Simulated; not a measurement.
Structure of liquid or glassy (it is in mid-quench) Sr₁₈Ti₁₈O₅₄ (periodic cell): The frame is taken from the quench, at a set temperature of 1215 K (mean kinetic temperature of the ramp that ends there 1400 K), run with the CHGNet potential and a short-range wall. O atoms were pushed apart under 1.9 Å during the dynamics, to hinder bonds among them. The volume is set by the preparation, not predicted. It is a model cell: composition and starting density were chosen by hand, and all elements were melted together. The stretch lasted under a few ps.

```yaml
crystal:
  lattice:
    - [10.86240, 0.00000, 0.00000]
    - [0.00000, 10.86240, 0.00000]
    - [0.00000, 0.00000, 10.86240]
  atoms:
    - { symbol: Sr, position: [0.91291, 0.05992, 0.55428] }
    - { symbol: Sr, position: [0.50595, 0.03806, 0.99622] }
    - { symbol: Sr, position: [0.03089, 0.32627, 0.61850] }
    - { symbol: Sr, position: [0.89732, 0.93294, 0.23167] }
    - { symbol: Sr, position: [0.29008, 0.87673, 0.81645] }
    - { symbol: Sr, position: [0.63241, 0.77380, 0.90897] }
    - { symbol: Sr, position: [0.97420, 0.67948, 0.42610] }
    - { symbol: Sr, position: [0.68897, 0.78933, 0.48916] }
    - { symbol: Sr, position: [0.32665, 0.24893, 0.54614] }
    - { symbol: Sr, position: [0.09477, 0.10746, 0.90083] }
    - { symbol: Sr, position: [0.35995, 0.60682, 0.99047] }
    - { symbol: Sr, position: [0.50168, 0.53019, 0.35837] }
    - { symbol: Sr, position: [0.30371, 0.80166, 0.49000] }
    - { symbol: Sr, position: [0.32072, 0.22712, 0.21754] }
    - { symbol: Sr, position: [0.98536, 0.29786, 0.17615] }
    - { symbol: Sr, position: [0.00755, 0.58601, 0.01319] }
    - { symbol: Sr, position: [0.86521, 0.94812, 0.90747] }
    - { symbol: Sr, position: [0.81048, 0.54123, 0.76197] }
    - { symbol: Ti, position: [0.19863, 0.57583, 0.71547] }
    - { symbol: Ti, position: [0.99031, 0.77844, 0.73296] }
    - { symbol: Ti, position: [0.15593, 0.05252, 0.37955] }
    - { symbol: Ti, position: [0.55643, 0.37878, 0.04575] }
    - { symbol: Ti, position: [0.27350, 0.30934, 0.92226] }
    - { symbol: Ti, position: [0.67160, 0.20614, 0.36941] }
    - { symbol: Ti, position: [0.75919, 0.59909, 0.19987] }
    - { symbol: Ti, position: [0.56248, 0.30097, 0.78332] }
    - { symbol: Ti, position: [0.42547, 0.83621, 0.21385] }
    - { symbol: Ti, position: [0.57353, 0.02097, 0.69069] }
    - { symbol: Ti, position: [0.83785, 0.27115, 0.86931] }
    - { symbol: Ti, position: [0.49743, 0.01341, 0.38784] }
    - { symbol: Ti, position: [0.72858, 0.15268, 0.09333] }
    - { symbol: Ti, position: [0.82881, 0.39721, 0.42375] }
    - { symbol: Ti, position: [0.20358, 0.45985, 0.39649] }
    - { symbol: Ti, position: [0.50470, 0.58537, 0.68566] }
    - { symbol: Ti, position: [0.20687, 0.64597, 0.22496] }
    - { symbol: Ti, position: [0.15484, 0.87483, 0.08644] }
    - { symbol: O, position: [0.69745, 0.02286, 0.38761] }
    - { symbol: O, position: [0.23637, 0.48951, 0.88199] }
    - { symbol: O, position: [0.87383, 0.47828, 0.26421] }
    - { symbol: O, position: [0.91332, 0.39703, 0.93270] }
    - { symbol: O, position: [0.93095, 0.17943, 0.75678] }
    - { symbol: O, position: [0.88104, 0.72783, 0.85429] }
    - { symbol: O, position: [0.51535, 0.19375, 0.42346] }
    - { symbol: O, position: [0.38566, 0.39464, 0.04821] }
    - { symbol: O, position: [0.77961, 0.73804, 0.29871] }
    - { symbol: O, position: [0.33545, 0.04680, 0.42338] }
    - { symbol: O, position: [0.20690, 0.27364, 0.76032] }
    - { symbol: O, position: [0.60713, 0.48257, 0.90564] }
    - { symbol: O, position: [0.34824, 0.38864, 0.35158] }
    - { symbol: O, position: [0.03678, 0.59030, 0.74317] }
    - { symbol: O, position: [0.45690, 0.83515, 0.05279] }
    - { symbol: O, position: [0.11156, 0.15299, 0.50311] }
    - { symbol: O, position: [0.85715, 0.51460, 0.53625] }
    - { symbol: O, position: [0.64383, 0.69643, 0.72629] }
    - { symbol: O, position: [0.69810, 0.98884, 0.05680] }
    - { symbol: O, position: [0.47317, 0.01298, 0.20993] }
    - { symbol: O, position: [0.67616, 0.23657, 0.95695] }
    - { symbol: O, position: [0.36791, 0.67582, 0.22657] }
    - { symbol: O, position: [0.81321, 0.24206, 0.50315] }
    - { symbol: O, position: [0.36389, 0.65407, 0.76464] }
    - { symbol: O, position: [0.80682, 0.17975, 0.24220] }
    - { symbol: O, position: [0.52059, 0.92407, 0.54474] }
    - { symbol: O, position: [0.74015, 0.01666, 0.72715] }
    - { symbol: O, position: [0.58847, 0.52983, 0.14062] }
    - { symbol: O, position: [0.47167, 0.41171, 0.70202] }
    - { symbol: O, position: [0.19518, 0.74249, 0.98033] }
    - { symbol: O, position: [0.25299, 0.90386, 0.22932] }
    - { symbol: O, position: [0.12891, 0.12049, 0.23463] }
    - { symbol: O, position: [0.44039, 0.60667, 0.54084] }
    - { symbol: O, position: [0.06795, 0.74200, 0.21407] }
    - { symbol: O, position: [0.16602, 0.49161, 0.20114] }
    - { symbol: O, position: [0.49346, 0.93088, 0.80947] }
    - { symbol: O, position: [0.23084, 0.45364, 0.58368] }
    - { symbol: O, position: [0.04520, 0.93624, 0.76180] }
    - { symbol: O, position: [0.04908, 0.37909, 0.39100] }
    - { symbol: O, position: [0.25021, 0.98735, 0.00725] }
    - { symbol: O, position: [0.78940, 0.63154, 0.05691] }
    - { symbol: O, position: [0.50854, 0.17427, 0.68398] }
    - { symbol: O, position: [0.99752, 0.92965, 0.04539] }
    - { symbol: O, position: [0.03927, 0.93908, 0.39045] }
    - { symbol: O, position: [0.16752, 0.26481, 0.02587] }
    - { symbol: O, position: [0.59571, 0.25415, 0.17172] }
    - { symbol: O, position: [0.16070, 0.75115, 0.64868] }
    - { symbol: O, position: [0.72825, 0.32377, 0.74818] }
    - { symbol: O, position: [0.88673, 0.16306, 0.02460] }
    - { symbol: O, position: [0.66063, 0.38014, 0.40532] }
    - { symbol: O, position: [0.43677, 0.22791, 0.91099] }
    - { symbol: O, position: [0.19590, 0.63749, 0.39538] }
    - { symbol: O, position: [0.90984, 0.78553, 0.59084] }
    - { symbol: O, position: [0.53412, 0.80080, 0.34072] }
```

Level of theory: PBE, scalar-relativistic without spin-orbit coupling (plane waves to 420 eV, PAW). Sampling: the zone centre alone; Fermi-Dirac width 0.1 eV; no spin polarisation.

Q: What static pressure (without the ions' kinetic part) does the frame have on this sampling and cutoff?

A: 4.27 GPa

Q: Give the forces on the atoms.

A: 
```csv
atom,Fx,Fy,Fz
Sr1,-0.48,-1.55,1.26
Sr2,-2.21,0.96,0.30
Sr3,0.35,0.17,0.95
Sr4,-1.41,0.15,0.20
Sr5,-1.17,-0.84,0.01
Sr6,0.29,-0.27,1.82
Sr7,0.54,-0.30,-0.79
Sr8,-0.04,0.57,1.19
Sr9,1.03,-0.36,2.02
Sr10,-0.76,0.02,-0.46
Sr11,2.26,-0.01,0.42
Sr12,0.89,0.16,-1.66
Sr13,0.60,-0.10,0.32
Sr14,1.05,-0.66,-1.92
Sr15,0.97,-0.20,-0.25
Sr16,0.35,0.46,-0.86
Sr17,-2.19,1.02,-1.82
Sr18,-0.64,0.06,0.00
Ti19,1.04,-0.77,0.64
Ti20,1.86,-0.35,-1.90
Ti21,0.11,-1.01,-1.02
Ti22,-0.19,2.13,-0.35
Ti23,2.34,3.75,-4.44
Ti24,1.71,-1.00,-0.26
Ti25,-2.19,-1.32,2.02
Ti26,-0.13,0.58,1.57
Ti27,-0.05,2.11,-2.05
Ti28,1.52,-2.17,-0.67
Ti29,0.22,-2.64,0.17
Ti30,2.35,0.37,-0.49
Ti31,1.03,-1.04,0.91
Ti32,0.31,0.94,0.62
Ti33,-2.37,-0.21,0.88
Ti34,-1.30,0.79,1.82
Ti35,-2.56,1.88,0.62
Ti36,0.67,0.86,-0.62
O37,-1.26,1.18,0.52
O38,-1.76,-0.54,-1.73
O39,-1.26,0.61,-0.14
O40,0.38,1.12,-0.25
O41,0.01,1.04,1.15
O42,0.24,1.20,0.14
O43,-0.19,-1.54,-0.74
O44,0.97,0.07,1.27
O45,0.69,-1.01,-0.30
O46,-1.40,-0.52,0.36
O47,0.47,-1.15,1.62
O48,-1.25,-1.55,0.16
O49,-1.70,-0.29,1.11
O50,0.07,-1.08,0.22
O51,0.56,-2.02,-0.50
O52,0.42,0.49,0.41
O53,-0.30,-0.84,-0.44
O54,-1.67,-2.47,-2.78
O55,1.49,0.21,0.43
O56,-0.03,0.32,2.96
O57,-1.14,1.18,-1.50
O58,0.63,-1.66,-0.50
O59,0.27,0.88,-1.78
O60,1.10,0.17,-0.17
O61,0.05,0.48,1.32
O62,-0.33,1.16,1.15
O63,-2.72,-0.49,-0.82
O64,1.01,-0.76,1.40
O65,0.53,0.90,-0.57
O66,-1.03,0.18,1.04
O67,0.97,-1.79,1.21
O68,-0.53,0.98,0.46
O69,0.81,1.18,0.02
O70,-0.24,-0.46,-1.18
O71,0.00,-0.55,-0.16
O72,1.10,0.62,-0.96
O73,-1.56,1.41,-0.92
O74,-0.21,-0.73,0.39
O75,1.66,0.79,0.86
O76,-0.34,0.13,-1.09
O77,1.48,1.16,-2.52
O78,0.09,-0.58,-0.44
O79,2.80,-0.46,1.79
O80,-0.33,-0.68,1.14
O81,-1.05,-0.53,2.02
O82,-0.39,-0.05,0.34
O83,1.21,-1.00,0.61
O84,-0.51,0.63,-0.69
O85,0.01,0.15,-1.48
O86,0.71,1.02,-0.74
O87,0.52,0.85,-0.72
O88,0.03,-1.41,0.52
O89,-1.33,0.82,0.48
O90,-1.54,1.06,-0.17
```
(forces in eV/Å)
